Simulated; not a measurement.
Reference: Ti (P6/mmm), PBEsol, DFPT electron-phonon coupling, linearised Boltzmann equation (plane waves, PAW, scalar-relativistic); axes and stresses refer to this cell.

```
CELL_PARAMETERS angstrom
      4.51372     0.00000     0.00000
     -2.25686     3.90900     0.00000
      0.00000     0.00000     2.79935
ATOMIC_POSITIONS crystal
  Ti 0.00000 0.00000 0.00000
  Ti 0.33333 0.66667 0.50000
  Ti 0.66667 0.33333 0.50000
```

- resistivity at 300 K = 51 μΩ·cm
- mean free path at 300 K = 3.2 nm

Question: Change: hydrostatic pressure 15 GPa. What happens to resistivity at 300 K, mean free path at 300 K?

Answer: resistivity at 300 K shrinks to 38 μΩ·cm; mean free path at 300 K moves little, to 3.2 nm.

Question: Change: hydrostatic pressure 5 GPa. What happens to resistivity at 300 K, mean free path at 300 K?

Answer: resistivity at 300 K drops to 45 μΩ·cm; mean free path at 300 K moves little, to 3.2 nm.

Metals; harmonic phonons alone scatter; means over directions. The mean free path is weighted by the current that each state carries. Halving the electron mesh moves these values by up to 9 %; q meshes are mostly untested. Spin-orbit coupling is left out unless a row names it. Stresses and pressures are the targets of the relaxation.  The structure type is held under load, also where the real crystal would transform.

Ti (P6/mmm) is not the form stable at room temperature and pressure; it is a metastable, high-pressure, high- or low-temperature or hypothetical form.
